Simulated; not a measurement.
**Effect of two layers a cell, second shifted by a/√3 one way, start P-3m1 on As**

Start from As in the A7 type structure (space group R-3m, No. 166; a = 3.7835 Å, c = 10.1093 Å (hexagonal axes); layered).

The change: the layers are restacked (two layers a cell, second shifted by a/√3 one way, start P-3m1; a/√3 is a third of the long diagonal of a hexagonal layer's cell, and shifts in brackets are in units of the in-plane vectors) and relaxed.

Computed with PBE-D3(BJ), PAW, 420 eV (without spin-orbit coupling). k-mesh 15×15×6 (Γ-centred); smearing 0.05 eV (Fermi–Dirac), for the changed cell.

* **Volume per atom**: 24.38 Å³ (base 20.89 Å³)
* **Density**: 5.10 g/cm³ (base 5.96 g/cm³)
* **Shortest interatomic distance**: 2.510 Å (base 2.535 Å)
* **Energy relative to the base (σ→0)**: +0.08 eV/atom (to 0.01 eV only: unlike meshes or grids)
* **Band gap**: zero (base zero)

Final structure:

```
As
1.0
    3.67002     0.00000     0.00000
   -1.83501     3.17833     0.00000
    0.00000     0.00000     8.36034
As
4
Cartesian
  0.00000   2.11889   1.10712
  0.00000   0.00000   2.45238
  0.00000   0.00000   5.90796
  1.83501   1.05944   7.25322
```

Whether these cells are dynamically stable was not tested.
